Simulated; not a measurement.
CdS under load (space group P6_3mc), PBE with spin-orbit coupling, rigid bands. Condition of this run: biaxial stress in the c plane of -2.4 GPa (compression positive) (the target of the relaxation). Band gap 1.15 eV, N_c = 1.27e18 cm⁻³ and N_v = 2.79e19 cm⁻³ at 300 K, conductivity masses along x (a = (4.23, 0.00, 0.00) Å; b = (-2.12, 3.67, 0.00) Å; c = (0.00, 0.00, 6.54) Å) of 0.143 mₑ (electrons) and 1.61 mₑ (holes). Take k_BT = 0.02585 eV.

Q: Find the intrinsic carrier density and the intrinsic Fermi level.

A: n_i = √(N_c N_v) exp(−E_g/2k_BT) = 5.95e18 × exp(−22.24) = 1.3e9 cm⁻³. The level lies (k_BT/2) ln(N_v/N_c) = 40 meV from mid-gap (positive towards the conduction band). Each 0.1 eV added to the gap lowers n_i by a factor of 6.9.

Q: What thermal injection velocity √(2k_BT/πm) limits a ballistic channel along the direction named?

A: 1.42e7 cm/s for electrons and 4.24e6 cm/s for holes, a ratio of √(m_h/m_e) = 3.36, for dilute carriers.

Rigid bands with the computed gap; masses take one relaxation time for all states. Geometry: cell and atoms relaxed with PBEsol.
